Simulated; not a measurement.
A self-consistent single point of a (111) slab of HfC (cut from a parent of space group no. 225; 16 atoms in the cell) with the unnamed code.

Method: revPBE, PAW files made with PBE (plane waves; the unnamed code).

The change in words: vacuum of 8 angstrom (first run: 14 Å). Reference geometry:
```
HfC
1.0
    6.61940     0.00000     0.00000
    3.30970     5.73257     0.00000
    0.00000     0.00000    18.01340
Hf C
8 8
Cartesian
  6.29607   4.96381   8.33781
  1.33152   2.09753   8.33781
  4.64122   2.09753   8.33781
  2.98637   4.96381   8.33781
  2.98638   3.05296  11.01339
  4.64123   0.18668  11.01339
  1.33153   0.18668  11.01339
  6.29608   3.05296  11.01339
  4.64123   0.18668   7.00001
  2.98638   3.05296   7.00001
  6.29608   3.05296   7.00001
  1.33153   0.18668   7.00001
  4.64123   4.00838   9.67559
  6.29608   1.14210   9.67559
  2.98638   1.14210   9.67559
  7.95093   4.00838   9.67559
```

Reference input (self-consistent single point, DFT, revPBE, plane waves, PAW files made with PBE): kpoints.mp_grid.grid = 3 3 1; hamiltonian.xc = revpbe; hamiltonian.pseudopotentials = {kind: paw} (the program's default PAW files); scf.occupations.method = methfessel_paxton; scf.occupations.width = 0.136 eV. This run's input differs from it in these lines:

Unnamed-code input:
```diff
@@ -5,20 +5,20 @@
     - [3.309700, 5.732569, 0.000000]
-    - [0.000000, 0.000000, 18.013400]
+    - [0.000000, 0.000000, 12.013386]
   atoms:
-    - { symbol: Hf, position: [0.518206, 0.865897, 0.462867] }
-    - { symbol: Hf, position: [0.018206, 0.365897, 0.462867] }
-    - { symbol: Hf, position: [0.518206, 0.365897, 0.462867] }
-    - { symbol: Hf, position: [0.018206, 0.865897, 0.462867] }
-    - { symbol: Hf, position: [0.184873, 0.532564, 0.611400] }
-    - { symbol: Hf, position: [0.684873, 0.032564, 0.611400] }
-    - { symbol: Hf, position: [0.184873, 0.032564, 0.611400] }
-    - { symbol: Hf, position: [0.684873, 0.532564, 0.611400] }
-    - { symbol: C, position: [0.684873, 0.032564, 0.388600] }
-    - { symbol: C, position: [0.184873, 0.532564, 0.388600] }
-    - { symbol: C, position: [0.684873, 0.532564, 0.388600] }
-    - { symbol: C, position: [0.184873, 0.032564, 0.388600] }
-    - { symbol: C, position: [0.351540, 0.699230, 0.537133] }
-    - { symbol: C, position: [0.851540, 0.199230, 0.537133] }
-    - { symbol: C, position: [0.351540, 0.199230, 0.537133] }
-    - { symbol: C, position: [0.851540, 0.699230, 0.537133] }
+    - { symbol: Hf, position: [0.518206, 0.865897, 0.444321] }
+    - { symbol: Hf, position: [0.018206, 0.365897, 0.444321] }
+    - { symbol: Hf, position: [0.518206, 0.365897, 0.444321] }
+    - { symbol: Hf, position: [0.018206, 0.865897, 0.444321] }
+    - { symbol: Hf, position: [0.184873, 0.532564, 0.667038] }
+    - { symbol: Hf, position: [0.684873, 0.032564, 0.667038] }
+    - { symbol: Hf, position: [0.184873, 0.032564, 0.667038] }
+    - { symbol: Hf, position: [0.684873, 0.532564, 0.667038] }
+    - { symbol: C, position: [0.684873, 0.032564, 0.332962] }
+    - { symbol: C, position: [0.184873, 0.532564, 0.332962] }
+    - { symbol: C, position: [0.684873, 0.532564, 0.332962] }
+    - { symbol: C, position: [0.184873, 0.032564, 0.332962] }
+    - { symbol: C, position: [0.351540, 0.699230, 0.555679] }
+    - { symbol: C, position: [0.851540, 0.199230, 0.555679] }
+    - { symbol: C, position: [0.351540, 0.199230, 0.555679] }
+    - { symbol: C, position: [0.851540, 0.699230, 0.555679] }
 kpoints:
```

The program printed (abridged):

```
SCF iter   1: F=—  HF=-127877.657540 eV  |F-HF|=—  |Δ(HF+E_count)|=         —  Δρ=1.06e-1  dr2=2.73e2  ethr=3.10e-3  ⟨swp⟩=5.3  Hψ=1611  notcnv=0
all-band conjugate gradients solve this SCF's bands
preconditioner: auto → Resta (q_TF=auto, 2.452 Å⁻¹)
SCF iter   2: F=—  HF=-127933.101895 eV  |F-HF|=—  |Δ(HF+E_count)|=    5.54e1  S|Δr|=    0.00e0  Δρ=1.53e-1  dr2=1.43e3  ethr=3.10e-3  ⟨swp⟩=5.3  Hψ=1090  notcnv=0  defer=43  recentre
   [... lines left out ...]
SCF iter  14: F=—  HF=-127853.371066 eV  |F-HF|=—  |Δ(HF+E_count)|=   1.80e-6  S|Δr|=    0.00e0  Δρ=2.58e-5  dr2=7.68e-6  ethr=1.12e-8  ⟨swp⟩=2.0  Hψ=602  notcnv=0  defer=31
SCF iter  15: F=—  HF=-127853.371065 eV  |F-HF|=—  |Δ(HF+E_count)|=   8.10e-7  S|Δr|=    0.00e0  Δρ=8.72e-6  dr2=1.32e-6  ethr=3.20e-9  ⟨swp⟩=2.0  Hψ=688  notcnv=0  defer=31
SCF iter  16: F=-127853.371065 eV  HF=-127853.371065 eV  |F-HF|=2.02e-8  |Δ(HF+E_count)|=   8.36e-8  S|Δr|=    0.00e0  Δρ=2.51e-6  dr2=3.93e-8  ethr=4.17e-11  ⟨swp⟩=18.7  Hψ=4017  notcnv=0
SCF 1 converged in 16 iterations: F = -127853.371065 eV  dr2 = 3.93e-8
Stability not checked (fill_not_monotonic)
Free energy (F): -127853.371065 eV
Internal energy: -127853.311871 eV  (E = F + TS)
E sigma→0 (E₀):  -127853.356267 eV
Entropy (-TS):   -0.059194 eV (-3.700 meV/atom)
Fermi energy:    5.675895 eV
--- Forces (eV/Å), atoms counted from 1 ---
  atom   1  Hf    -0.00000000    -0.00000000    -1.70140514
  atom   2  Hf    -0.00000000     0.00000000    -1.70140514
  atom   3  Hf    -0.00000000    -0.00000000    -1.70140514
  atom   4  Hf    -0.00000000    -0.00000000    -1.70140514
   [... lines left out ...]
  atom  16  C      0.00000000    -0.00000000     1.28617988
--- Stress (GPa, compression-positive) ---
       -3.823924       0.000000      -0.000000
        0.000000      -3.823924       0.000000
       -0.000000       0.000000      -4.395902
  P = ⅓ Tr σ = -4.0146 GPa (-40.146 kbar)
  The stress holds the Pulay correction. Without it, at fixed plane waves, as pw.x and ABINIT print it: P = -4.0825 GPa
```

The run converged in 16 iterations. Against the reference run the free energy drops by 4.3 meV/atom and the largest force goes from 1.665 to 1.701 eV/Å.

The starting cell comes from a database of computed structures (which also holds hypothetical and non-ambient phases and stackings), without a prior relaxation at this level. The slab is cut from that crystal, and its faces are unrelaxed. Its lattice was rescaled in the plane by a random factor within 2.5 % of one. Spin polarisation is off, though cut faces can carry moments; the slab shows no gap. The two faces of this cut differ, and no dipole correction was used. Forces in this geometry exceed 1 eV/Å.
